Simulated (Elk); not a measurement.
# Several settings converged on Ru (Fm-3m, 1 atom in the cell)

```
CELL_PARAMETERS angstrom
      0.00000     1.90138     1.90138
      1.90138     0.00000     1.90138
      1.90138     1.90138     0.00000
ATOMIC_POSITIONS crystal
  Ru 0.00000 0.00000 0.00000
```

Base method: PBE, all-electron FP-LAPW, Elk's shipped species files, LAPW+lo basis (Elk).

Base settings: xctype = 20; rgkmax = 7.5; swidth = 0.00367493 Ha; ngridk = 5 5 5; gmaxvr = 14 1/bohr; nxoapwlo = 1; maxscl = 100.

**The setting gmaxvr**

The mesh stays at the base's, so the ladder's end is converged at best in this setting alone.

Only quantities that move along the ladder and can be compared are tabulated.

```csv
gmaxvr,free energy less the last step's (meV/atom)
8 1/bohr,3.20
10 1/bohr,2.73
12 1/bohr,1.77
14 1/bohr,1.52
16 1/bohr,1.04
20 1/bohr,0.45
24 1/bohr,0.00
```

State of the free energy at the end of the ladder: still drifting one way, by 1.0 meV/atom over the last two steps, so the last step is no safe reference.

**The setting lmaxo**

The mesh stays at the base's, so the ladder's end is converged at best in this setting alone.

Only quantities that move along the ladder and can be compared are tabulated.

These are the values that this program gave, and no reference: the integrated charge misses the electron count noticeably.

```tsv
lmaxo	free energy less the last step's (meV/atom)
3	34.83
4	20.04
5	18.17
7	0.29
8	0.00
```

Coarsest tabulated lmaxo that holds the free energy within 5 meV/atom of the last step, with all finer ones: 7; the tabulated step before, 5, is off by 18 meV/atom. The table has no row for 6, so it doesn't show whether 6 would do.

On the base run: the starting cell comes from a database of computed structures (which also holds hypothetical and non-ambient phases and stackings), without a prior relaxation at this level. Its lattice was rescaled by up to half a per cent. Spin polarisation is off. Values depend on the basis (sphere radii, cutoffs, local orbitals), which need not be converged. Without a gap this mesh is coarse (it stands for a supercell whose shortest vector is 13 Å).
